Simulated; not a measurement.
A self-consistent single point of LuIn3 (Pm-3m, 4 atoms in the cell) with the unnamed code.

Computed with PBEsol, default PAW files made with PBE (plane waves; the unnamed code).

```
CELL_PARAMETERS angstrom
      4.55260     0.00000     0.00000
      0.00000     4.55260     0.00000
      0.00000     0.00000     4.55260
ATOMIC_POSITIONS crystal
  Lu 0.00000 0.00000 0.00000
  In 0.00000 0.50000 0.50000
  In 0.50000 0.00000 0.50000
  In 0.50000 0.50000 0.00000
```

Reference input (self-consistent single point, DFT, PBEsol, plane waves, default PAW files made with PBE): kpoints.mp_grid.grid = 6 6 6; hamiltonian.xc = pbesol; hamiltonian.pseudopotentials = {kind: paw} (the program's default PAW files); scf.occupations.method = fermi_dirac; scf.occupations.width = 0.01 Ry. This run's input differs from it in these lines:

Unnamed-code input:
```diff
@@ -17,3 +17,3 @@
 scf:
-  occupations: { method: fermi_dirac, width: 0.01 Ry }
+  occupations: { method: gaussian, width: 0.0037 Ry }
 output:
```

The program printed (abridged):

```
SCF iter   1: F=—  HF=-31189.276949 eV  |F-HF|=—  |Δ(HF+E_count)|=         —  Δρ=3.75e-3  dr2=2.55e-2  ethr=1.77e-3  ⟨swp⟩=7.3  Hψ=3460  notcnv=0  defer=1
all-band conjugate gradients solve this SCF's bands
preconditioner: auto → Resta (q_TF=auto, 2.557 Å⁻¹)
SCF iter   2: F=—  HF=-31189.265732 eV  |F-HF|=—  |Δ(HF+E_count)|=   1.12e-2  Δρ=1.64e-3  dr2=5.63e-3  ethr=3.98e-5  ⟨swp⟩=2.9  Hψ=1705  notcnv=0  defer=24
   [... lines left out ...]
SCF iter   4: F=—  HF=-31189.264557 eV  |F-HF|=—  |Δ(HF+E_count)|=   1.74e-4  Δρ=5.61e-4  dr2=2.32e-4  ethr=6.59e-7  ⟨swp⟩=3.0  Hψ=1671  notcnv=0  defer=24
SCF iter   5: F=—  HF=-31189.264225 eV  |F-HF|=—  |Δ(HF+E_count)|=   3.32e-4  Δρ=1.82e-4  dr2=2.55e-5  ethr=3.63e-7  ⟨swp⟩=3.0  Hψ=1792  notcnv=0  defer=24
SCF iter   6: F=—  HF=-31189.264223 eV  |F-HF|=—  |Δ(HF+E_count)|=   2.07e-6  Δρ=4.60e-5  dr2=3.27e-6  ethr=3.98e-8  ⟨swp⟩=2.0  Hψ=1318  notcnv=0  defer=24
SCF iter   7: F=-31189.264222 eV  HF=-31189.264222 eV  |F-HF|=7.30e-8  |Δ(HF+E_count)|=   8.50e-7  Δρ=7.95e-6  dr2=8.36e-8  ethr=1.56e-10  ⟨swp⟩=11.2  Hψ=5741  notcnv=0
SCF 1 converged in 7 iterations: F = -31189.264222 eV  dr2 = 8.36e-8
Free energy (F): -31189.264222 eV
Internal energy: -31189.261558 eV  (E = F + TS)
E sigma→0 (E₀):  -31189.262890 eV
Entropy (-TS):   -0.002664 eV (-0.666 meV/atom)
Fermi energy:    13.142769 eV
--- Forces (eV/Å), atoms counted from 1 ---
  atom   1  Lu    -0.00000000     0.00000000     0.00000000
   [... zero for the other atoms too ...]
--- Stress (GPa, compression-positive) ---
       -1.337151       0.000000       0.000000
        0.000000      -1.337151      -0.000000
       -0.000000      -0.000000      -1.337151
  P = ⅓ Tr σ = -1.3372 GPa (-13.372 kbar)
  The stress holds the Pulay correction. Without it, at fixed plane waves, as pw.x and ABINIT print it: P = -1.3821 GPa
```

The run converged in 7 iterations. Against the reference run the free energy goes up by 11.4 meV/atom and the pressure goes from -1.16 to -1.34 GPa. The smaller smearing term -TS (-0.092 eV per cell in the reference run, -0.003 eV here) raises the free energy, and a lower internal energy cancels about half of that rise. LuIn3 is a metal and the 6×6×6 mesh wasn't tested for convergence, so the change in pressure can hold k-mesh error as well as the effect of the smearing.

The starting cell comes from a database of published, mostly measured structures (it also holds non-ambient and calculated ones), without a prior relaxation at this level. The unnamed code's pressure includes its estimate of the finite-basis (Pulay) stress.
